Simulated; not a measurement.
# PBE against r2SCAN: HfO2, Hf → Al

The reference is HfO2 (space group Pca2_1, No. 29; a = 5.2941 Å, b = 5.0690 Å, c = 5.1014 Å).

(Cell as relaxed with PBE.)

Levels (PAW): PBE (420 eV, scalar-relativistic without spin-orbit coupling); r2SCAN (500 eV, spin-orbit coupling left out).

Each level relaxes its own structure.

| base | PBE | r2SCAN |
|---|---|---|
| volume per atom | 11.41 Å³ | 11.13 Å³ |
| band gap | 4.39 eV | 4.97 eV |

Perturbation: Al takes the place of Hf on all its sites; the structure is relaxed again. The resulting AlO2 is ferromagnetic at both levels, with about 4 μB per cell of 12 atoms; no other magnetic order is compared here.

| quantity | PBE | r2SCAN |
|---|---|---|
| band gap | 0.13 eV | ___ |
| shift of the gap caused by the change | -4.26 eV | ___ |
| volume per atom | 9.45 Å³ | ___ |
| electron mass | 1.3 mₑ along a, 1.6 mₑ along b, 0.45 mₑ along c (at Γ) | ___ |

### Question
Given the PBE results, estimate those of r2SCAN.

### Answer

- band gap, r2SCAN: 0.62 eV
- shift of the gap caused by the change, r2SCAN: -4.35 eV
- volume per atom, r2SCAN: 9.15 Å³
- electron mass, r2SCAN: 1.1 mₑ along a, 1.7 mₑ along b, 0.46 mₑ along c (at Γ)

PBE's band gap lies 0.49 eV below r2SCAN's; PBE's shift of the gap caused by the change lies 0.09 eV above r2SCAN's; PBE's volume per atom lies 0.30 Å³ above r2SCAN's (3.3 %). Neither level is exact; r2SCAN is the comparison here, not a measurement.

The magnetic state is the one reached from the starting moments; the real material's order can differ, and small cells can't hold many antiferromagnetic ones. Spin-orbit coupling, missing from the scalar runs, can matter with Hf. Effective masses come from finite differences of ±0.01 Å⁻¹. Whether these cells are dynamically stable was not tested. As relaxed here, AlO2 is a hypothetical phase, not in the database extracts checked. A gap here joins edges of opposite spin (a spin-flip gap). AlO2 (to Pbcn) changed shape or symmetry markedly on relaxing and may have left the parent's structure type. This is not the structure that HfO2 has at room temperature and ambient pressure. A zero or small gap of AlO2 can be the functional's error rather than a property of the material.
